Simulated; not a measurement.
Gap of wurtzite GaP, (11-20) cell, strained to AlAs (GaP held in this type, which need not be the stable form; held in plane at the lattice of AlAs), on one geometry relaxed at PBE.

Methods: r2SCAN (plane waves to 500 eV, PAW); HSE06 (plane waves to 420 eV, PAW). Geometries and values that name no level are of the first. No spin–orbit coupling. Its k-point mesh 5×5×8, Fermi–Dirac width 0.01 eV. HSE06 ran on meshes of its own (3×3×5); its edges and gaps are taken over the mesh and over extra points off it, mostly where PBE has its edges.

| level | gap (eV) |
|---|---|
| r2SCAN | [?] |
| HSE06 | 1.63 |

Task: What belongs in the gaps?

Result: 
- r2SCAN, gap (eV): 1.22
